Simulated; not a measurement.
**HgF (I4/mmm, No. 139; cell taken from a computed entry)**

Method: r²SCAN (plane waves, PAW).

Run with plane-wave cutoff 500 eV, 16×16×16 k mesh, Fermi–Dirac smearing 0.05 eV, scalar-relativistic PAW data made under PBE.

Cell (relaxed at this level):

```cif
data_F4Hg4
_chemical_formula_sum 'Hg4 F4'
_space_group_name_H-M_alt 'I4/mmm'
_space_group_IT_number 139
_space_group_name_Hall '-I 4 2'
_cell_length_a 3.67198
_cell_length_b 3.67198
_cell_length_c 10.96897
_cell_angle_alpha 90.000
_cell_angle_beta 90.000
_cell_angle_gamma 90.000
loop_
_atom_site_label
_atom_site_type_symbol
_atom_site_symmetry_multiplicity
_atom_site_Wyckoff_symbol
_atom_site_fract_x
_atom_site_fract_y
_atom_site_fract_z
_atom_site_occupancy
Hg1 Hg 4 e 0.00000 0.00000 0.11556 1
F1 F 4 e 0.00000 0.00000 0.31100 1
```
(The calculation used a cell of 4 atoms; values per cell refer to that cell.)

For HgF (I4/mmm, No. 139; cell taken from a computed entry), the band gap is 1.86 eV (on the SCF k mesh).

Note: the relaxation could not lower the start's symmetry, so the cell can be a saddle point above a distorted one.

Spin–orbit coupling is not included.

Static lattice: no zero-point or thermal effects.

Cost on a shared machine: around 9 core-minutes (rough).
